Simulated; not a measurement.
Bond-angle distributions (per cent of the angles at each element, bins of 10°) of a relaxed model of amorphous Si24O53P2 at 2.21 g/cm³. Calculation: PBE, scalar-relativistic without spin-orbit coupling (plane waves to 420 eV, PAW).

It comes from a melt-quench run on a machine-learned potential (CHGNet), relaxed afterwards by DFT. O atoms were pushed apart under 1.9 Å during the dynamics, to hinder bonds among them. The hot cell started wider than the set density and was brought back towards it in steps. It is the lowest in DFT energy of 2 quenches. It is a model cell: composition and starting density were chosen by hand, and all elements were melted together. No dispersion term was used. Its density started from a set value of 2.21 and ended at 2.21 g/cm³. The simulated quench (nominally 320 K/ps over its main leg) is rapid and tends to freeze in more defects than a deposited or slowly cooled glass has. A cell of this size samples the disorder only roughly. The volume was held where the preparation left it and the shape relaxed, at a PBE pressure of 0.4 GPa.

Cut-offs for bonds: Si-Si 2.60 Å, Si-O 1.88 Å, Si-P 2.55 Å, O-O 1.58 Å, O-P 2.08 Å, P-P 2.50 Å. Two cations that share two anions don't count as bonded, nor two that share one unless they lie closer than Si-Si 2.38 Å, Si-P 2.33 Å, P-P 2.29 Å.

| angle (°) | at Si | at O |
|---|---|---|
| 50-60 | 0 | 0 |
| 60-70 | 0 | 0 |
| 70-80 | 0 | 0 |
| 80-90 | 0 | 0 |
| 90-100 | 0 | 0 |
| 100-110 | 58 | 0 |
| 110-120 | 41 | 0 |
| 120-130 | 1 | 27 |
| 130-140 | 0 | 35 |
| 140-150 | 0 | 24 |
| 150-160 | 0 | 12 |
| 160-170 | 0 | 2 |
| 170-180 | 0 | 0 |

They go with these counts of neighbours within the cut-offs, cation contacts included: Si mean 4.0, most often 4; O mean 2.0, most often 2.
